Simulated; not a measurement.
FeAs2 (Pnnm, No. 58) was calculated with PBEsol (plane waves, PAW).

Numerical settings: plane-wave cutoff 500 eV, 8×8×14 k mesh (along the axes of the cell as run), Fermi–Dirac smearing 0.05 eV, no spin polarisation, scalar-relativistic PAW data made under PBE.

Computed at the level's own relaxed cell.

Q: Give the computed volume per atom and band gap.

A: 
- volume per atom = 14.66 Å³/atom
- band gap = 0.25 eV (on the SCF k mesh)

Measured, for comparison: band gap 0.22 eV (temperature not stated, no zero-point or thermal correction, transport: resistivity; as tabulated in Pishtshev and Rubin (2016), arXiv:1603.02958).

Spin–orbit coupling is not included.

Cost on a shared machine: around 7 core-minutes (rough).

The program is a first-principles code.
